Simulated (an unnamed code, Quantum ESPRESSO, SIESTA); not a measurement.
**Ni₃Si (P1, 4 atoms in the cell) computed with different codes at matched settings**

Self-consistent single point, at a second geometry (atoms moved at random). First geometry:

```yaml
crystal:
  lattice:
    - [3.51807, 0.00000, 0.00000]
    - [0.00000, 3.51807, 0.00000]
    - [0.00000, 0.00000, 3.51807]
  atoms:
    - { symbol: Si, position: [0.00000, 0.00000, 0.00000] }
    - { symbol: Ni, position: [0.00000, 0.50000, 0.50000] }
    - { symbol: Ni, position: [0.50000, 0.00000, 0.50000] }
    - { symbol: Ni, position: [0.50000, 0.50000, 0.00000] }
```

Second geometry:
```xyz
4
Lattice="3.5181 0.0000 0.0000 0.0000 3.5181 0.0000 0.0000 0.0000 3.5181" Properties=species:S:1:pos:R:3 pbc="T T T"
Si    -0.0221     0.0178     0.0679
Ni    -0.0151     1.7458     1.7473
Ni     1.7611     0.0673     1.7210
Ni     1.7942     1.6872    -0.0181
```

Shared settings, as the unnamed code writes them: kpoints.mp_grid.grid = 9 9 9; scf.occupations.method = fermi_dirac; scf.occupations.width = 0.05 eV. Potentials and cutoffs stand in the table.

```tsv
code	model	ΔF from the first geometry (meV/atom)	pressure (GPa)	largest force (eV/Å)	cutoff
Quantum ESPRESSO	PBE, PSlibrary PAW (PBE) pseudopotentials	33.0	-0.70	1.480	50 Ry
SIESTA	GGA PBE, numerical atomic orbitals TZP, PseudoDojo PBE standard norm-conserving potentials (rewritten from UPF to PSML)	33.2	-2.98	1.430	grid 400 Ry
unnamed code	PBE, default PAW files	32.1	-0.28	1.441	default
```

Size of the force on each atom (eV/Å): Sizes of forces hide their directions.

```json
[
 {"code": "Quantum ESPRESSO", "Si1": "0.642", "Ni2": "0.802", "Ni3": "1.480", "Ni4": "1.218"},
 {"code": "SIESTA", "Si1": "0.683", "Ni2": "0.784", "Ni3": "1.430", "Ni4": "1.206"},
 {"code": "unnamed code", "Si1": "0.618", "Ni2": "0.780", "Ni3": "1.441", "Ni4": "1.184"}
]
```

On the unnamed code's run: spin polarisation is off.

The spread over the programs that give each value: ΔF from the first geometry within 1.1 meV/atom; pressure within 2.70 GPa; largest force within 0.050 eV/Å.

SIESTA uses small atom-centred bases, whose incompleteness enters pressures, forces and empty levels differently from a plane-wave cutoff. The unnamed code's pressure is given at a fixed set of plane waves, as the other plane-wave codes print theirs; with its correction for the finite basis it is -0.23 GPa. In the pressure, SIESTA (by 2.49) lies more than 1 GPa from the median of the plane-wave programs.

The starting cell has typed, rounded lattice constants, without a prior relaxation at this level. Its lattice was rescaled by a random factor within 2.5 % of one. For this run, on top of that: atoms moved at random.

Left out of this page: CP2K (unsound by tests on forces, stress, charge or solver warnings).

Keys are those of the unnamed code.
